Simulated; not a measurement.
The parent structure is HgTe in the zinc blende structure (space group F-43m, No. 216; a = 6.510 Å).

The other end (x = 1) is NiHg in the zinc blende structure (space group F-43m, No. 216; non-magnetic; a hypothetical phase, not in the database extracts checked): 22.83 Å³/atom, gap zero; this end may not be an ambient phase.

Calculations: PBEsol/PAW, spin-orbit coupling left out.

One thing is altered: Ni replaces 25.0 % of the Te, ordered in a cell of 8 atoms (starting symmetry P-4m2) and fully relaxed.

Tabulated Pauling electronegativity and covalent radius: Te 2.10, 1.38 Å; Ni 1.91, 1.24 Å.

Starting cell:

```yaml
crystal:
  lattice:
    - [0.00000, -3.16048, -3.16048]
    - [0.00000, -3.16048, 3.16048]
    - [-12.64193, 0.00000, 0.00000]
  atoms:
    - { symbol: Ni, position: [0.50000, 0.00000, 0.62500] }
    - { symbol: Te, position: [0.00000, 0.50000, 0.37500] }
    - { symbol: Te, position: [0.50000, 0.00000, 0.12500] }
    - { symbol: Te, position: [0.00000, 0.50000, 0.87500] }
    - { symbol: Hg, position: [0.00000, 0.00000, 0.00000] }
    - { symbol: Hg, position: [0.50000, 0.50000, 0.75000] }
    - { symbol: Hg, position: [0.00000, 0.00000, 0.50000] }
    - { symbol: Hg, position: [0.50000, 0.50000, 0.25000] }
```

### Question
What does the calculation give for the mixing energy, mean first-shell distances and deviation of the volume from the linear after the change?

### Answer
The mixing energy is +0.08 eV/atom (to 0.01 eV only: unlike meshes or grids) (against an end that may be hypothetical); the mean first-shell distances comes out as Te–Hg 2.822 Å (end compound 2.819 Å), Ni–Hg 2.508 Å (end compound 2.457 Å); the deviation of the volume from the linear (Vegard-type) interpolation is -0.4 %.

Each cell is one ordered arrangement of few atoms, which overstates ordering effects compared with a random alloy. Spin-orbit coupling, missing from the scalar runs, can matter with Hg and Te. Stability against distortions was not tested. Starting moments died away, wholly or in part, for x(Ni) = 0.25, 8 atoms, P-4m2 and Te → Ni; another magnetic solution may exist. All final runs are without spin polarisation. Zinc blende HgTe is a zero-gap semimetal in reality too.
